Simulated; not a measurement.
A stack in vacuum: Ag-slab (2×2) on MoSe2 (√3×√3), started at antiparallel, shifted by (1/3,2/3) (MoSe2 trigonal-prismatic (1H); layers strained to one cell); the local minimum reached from a spacing of 2.9 Å, and another start can end elsewhere.

Computed with PBE+D3(BJ) (plane waves to 420 eV, PAW). Spin–orbit coupling is left out; the runs are not spin-polarised. Its k-point mesh 9×9×1, Fermi–Dirac width 0.05 eV. A dipole correction is on.

### Question
Predict its spacing, binding and band alignment.

### Answer
```
Quantity                                                                                                                                                                  Result
----------------------------------------------------------------------------------  --------------------------------------------------------------------------------------------
gap between facing atomic planes                                                                                                                                          2.67 Å
step of the vacuum level across the stack (top less bottom)                                                                                                             +0.35 eV
in-plane strain of Ag-slab against the same thin slab relaxed alone                                                                                                       -0.7 %
interaction energy of the frozen layers                                                                                                                             -62.6 meV/Å²
interaction energy without the D3 term at this geometry                                                                                                              -3.4 meV/Å²
work functions of the lower and upper faces                                                                                                                     4.21 and 4.55 eV
estimate of the barrier from a rigid shift of the sheet's edges                     withheld, since binding this strong or this close can mix the sheet's bands with the metal's
work function of the free Ag-slab face                                                                                                                                   4.51 eV
electron barrier by the Schottky–Mott rule, from the layers frozen as in the stack                                                                                       0.80 eV
```
